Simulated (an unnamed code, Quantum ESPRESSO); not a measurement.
An unnamed-code input for a self-consistent single point of YGe2 (I4_1/amd, 6 atoms in the cell) (DFT, PBEsol, plane waves, PAW files made with PBE):

Unnamed-code input:
```yaml
# YGe2
crystal:
  lattice:
    - [-2.021885, 2.021885, 8.427694]
    - [2.021885, -2.021885, 8.427694]
    - [2.021885, 2.021885, -8.427694]
  atoms:
    - { symbol: Y, position: [0.500000, 0.500000, 0.000000] }
    - { symbol: Y, position: [0.250000, 0.750000, 0.500000] }
    - { symbol: Ge, position: [0.827990, 0.327990, 0.500000] }
    - { symbol: Ge, position: [0.077990, 0.077990, 0.000000] }
    - { symbol: Ge, position: [0.922010, 0.922010, 0.000000] }
    - { symbol: Ge, position: [0.672010, 0.172010, 0.500000] }
kpoints:
  mp_grid:
    grid: [5, 5, 5]
hamiltonian:
  xc: pbesol
  pseudopotentials:
    paw: { folder: ./paw }
    kind: paw
scf:
  occupations:
    method: fermi_dirac
    width: 0.1
output:
  forces: true
  eigenvalues: true
  stress: true
```

Translate this input to Quantum ESPRESSO.

One input that does it (others would too):

```fortran
&control
   calculation = 'scf'
   prefix = 'run'
   outdir = './tmp/'
   pseudo_dir = './'
   tprnfor = .true.
   tstress = .true.
/
&system
   ibrav = 0
   nat = 6
   ntyp = 2
   ecutwfc = 45
   ecutrho = 315
   occupations = 'smearing'
   smearing = 'fd'
   degauss = 0.0073499
   input_dft = 'pbesol'
/
&electrons
   conv_thr = 1.0d-9
   mixing_beta = 0.3
/
ATOMIC_SPECIES
Y     88.9058  Y.pbe-spn-kjpaw_psl.1.0.0.UPF
Ge    72.6300  Ge.pbe-n-kjpaw_psl.1.0.0.UPF
ATOMIC_POSITIONS crystal
Y     0.50000000    0.50000000    0.00000000
Y     0.25000000    0.75000000    0.50000000
Ge    0.82799000    0.32799000    0.50000000
Ge    0.07799000    0.07799000    0.00000000
Ge    0.92201000    0.92201000    0.00000000
Ge    0.67201000    0.17201000    0.50000000
K_POINTS automatic
5 5 5  0 0 0
CELL_PARAMETERS angstrom
  -2.02188500     2.02188500     8.42769400
   2.02188500    -2.02188500     8.42769400
   2.02188500     2.02188500    -8.42769400
```

Basis settings and potentials, where a program has them, do not carry over. This input uses DFT, PBEsol, plane waves, PSlibrary PAW (PBE) pseudopotentials.

The starting cell comes from a database of computed structures (which also holds hypothetical and non-ambient phases and stackings), without a prior relaxation at this level. Its lattice was rescaled by a random factor within 2.5 % of one.
